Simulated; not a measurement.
Defect migration in wurtzite GaN: N vacancy, charge state +3. Method: PBE, PAW (plane waves to 420 eV).

Settings: 72 host sites, the relaxed PBE lattice, one k-point at (0.125, 0.250, 0.250), smearing 0.01 eV, spin-restricted, no image-charge correction. Static, classical nuclei. The charge state is imposed; whether it is stable for some Fermi level was not computed. Forms of the defect that were not tried may lie lower.

Barriers: single points on a 2×2×2 k-point mesh shifted by half a step along c at the bands' geometries (they differ from the bands' own by up to 0.10 eV, and are uncertain by about as much).

A. one N atom jumps into the vacancy from a nearby N site; the atom moves 3.25 Å along (-0.68, -0.34, 0.51) of the unit cell; the moving atom starts with neighbours Ga at 1.89, 2 Ga at 1.97, Ga at 2.03 Å and ends with Ga at 1.89, Ga at 1.97, 2 Ga at 2.00 Å; saddle order not checked.
B. one N atom jumps into the vacancy from a nearby N site; the atom moves 3.21 Å along (-1.00, -1.00, 0.00) of the unit cell; the moving atom starts with neighbours Ga at 1.89, Ga at 1.98, 2 Ga at 1.99 Å and ends with Ga at 1.89, Ga at 1.98, 2 Ga at 1.99 Å; saddle order not checked, on a symmetry element.

A band can be held on a symmetry element, so unchecked saddle points there may be too high.

**Question.** Order them by forward barrier (lowest first) at the level PBE, PAW.

**Answer.** B (2.49 eV), A (2.62 eV)
